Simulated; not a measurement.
Start from NaI in the rock salt structure (space group Fm-3m, No. 225).

```xyz
2
Lattice="0.0000 3.2645 3.2645 3.2645 0.0000 3.2645 3.2645 3.2645 0.0000" Properties=species:S:1:pos:R:3 pbc="T T T"
I      0.0000     0.0000     0.0000
Na     3.2645     3.2645     3.2645
```

Cartesian axes are those of the cell as printed.

Computed with PBE/PAW, scalar-relativistic without spin-orbit coupling.

Free-standing slabs (2 atom(s) a layer) normal to the z axis with 15 Å of vacuum; in-plane cell held at bulk.

One change was made to it. Results:

| quantity | base | after |
|---|---|---|
| gap character | – | direct at Γ |
| band gap | 3.58 eV | 3.70 eV |

**Question.** Which of these changes matches the shifts?
A. 2 layers
B. 4 layers
C. 1 layer
D. 7 layers

**Answer.** B, 4 layers. For comparison, the band gap in the other runs: 1 layer gives 3.64 eV; 2 layers gives 3.82 eV; 7 layers gives 3.63 eV.

With I present, leaving out spin-orbit coupling can change the band edges. Whether these cells are dynamically stable was not tested. k-point labels follow each cell's own Brillouin zone.
